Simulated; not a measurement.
## Response to strain in GaCuSe2

Start from GaCuSe$_{2}$ in the chalcopyrite structure (space group I-42d, No. 122; a = 5.570 Å, c = 11.075 Å).

Strains are applied to the cell and any free atomic positions relax.

Calculations: plane-wave PAW DFT at the PBEsol level (unnamed code 420 eV), no spin-orbit coupling.

Notes on the quantities. energy relative to the base: free energy F.

```json
[
 {"isotropic strain (%)": "-3", "energy relative to the base (meV/atom)": "43.2"},
 {"isotropic strain (%)": "-2.25", "energy relative to the base (meV/atom)": "?"},
 {"isotropic strain (%)": "-1.5", "energy relative to the base (meV/atom)": "10.2"},
 {"isotropic strain (%)": "-0.75", "energy relative to the base (meV/atom)": "2.5"},
 {"isotropic strain (%)": "0", "energy relative to the base (meV/atom)": "0.0"}
]
```

Fit ΔE = Aε² + Bε³ (ε in %) to the rows shown and predict the withheld row.

Least squares on the printed values gives A = 4.27 and B = -0.18 meV/atom (largest residual 0.0 meV/atom); this predicts 23.6 meV/atom, and the run gives 23.6 meV/atom, in agreement.

Stability against distortions was not tested. All final runs are without spin polarisation.
